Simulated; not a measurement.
MD summary: MoSi2 near 300 K

System: MoSi2 (C11b type), cell Si36Mo18, begun in the crystal structure, held near 10 GPa [in the run: it stayed crystalline; mean temperature 290 K (target 300 K); density 6.44 g/cm³, volume -3 % from the start crystal's].

Level of theory: PBE (plane waves, PAW).

```
Item                                                                  Value
-----------------  --------------------------------------------------------
number of atoms                                                          54
time step                                    2.0 fs; target pressure 10 GPa
sampled time       2.6 ps (NVE); in preparation the cell's angles were held
plane-wave cutoff                                                    420 eV
k-points                                  2x2x2 mesh shifted by half a step
Fermi-Dirac width                                                  0.086 eV
spin                                  not polarised; no spin-orbit coupling
```

| Quantity | Result |
|---|---|
| mean temperature | 290 K |
| mean pressure | 9.92 GPa |
| volume per atom | 13.1 Å³ |
| density | 6.44 g/cm³ |
| first peak of g(Mo-Mo) | 3.18 Å, height 10.5 |
| first peak of g(Mo-Si) | 2.59 Å, height 15.7 |
| first minimum of g(Mo-Si) | near 3.3 Å (within a stretch where g is nil) |
| first peak of g(Si-Si) | 2.59 Å, height 6.6 |
| first minimum of g(Si-Si) | near 2.9 Å |
| coordination of Mo (bonds up to Mo-Si 3.26 Å) | 10.00 (10-fold 100 %) |
| coordination of Si (bonds up to Mo-Si 3.26, Si-Si 2.90 Å) | 10.00 (10-fold 100 %) |
| Mo-Si-Si angle | mean 98°, spread 44°, most frequent near 62° |
| Si-Si-Si angle | mean 102°, spread 22°, most frequent near 118° |
| Mo-Si-Mo angle | mean 102°, spread 22°, most frequent near 118° |
| Si-Mo-Si angle | mean 100°, spread 36°, most frequent near 62° |
| state | no diffusion is seen within 2.6 ps, and the crystal keeps its order |
| mean vibrational (phonon) frequency | 9.5 THz |
| list of vibrational (phonon) peaks (above a quarter of the tallest; of peaks within two resolution widths the taller alone) | 6.0, 8.7, 11.3, 14.3 THz (resolution 0.8 THz) |

Preparation at the same level, by Langevin dynamics: warm 0.08 ps, from 600 K down to 300 K; settle 0.63 ps at 300 K, volume free; hold 0.12 ps at 300 K. A crystal that survives a few picoseconds in a small periodic cell needn't be the stable phase at this temperature. On the run's last frame a denser k-mesh moved the forces by 0.055 eV/Å rms, the static pressure by 0.14 GPa and the free energy by 3 meV/atom, which is about how far such values are converged. Warnings of the run: stress scf threshold loose, symmetry auto disabled.

The cell is small and the run short, so the averages carry size and sampling errors.
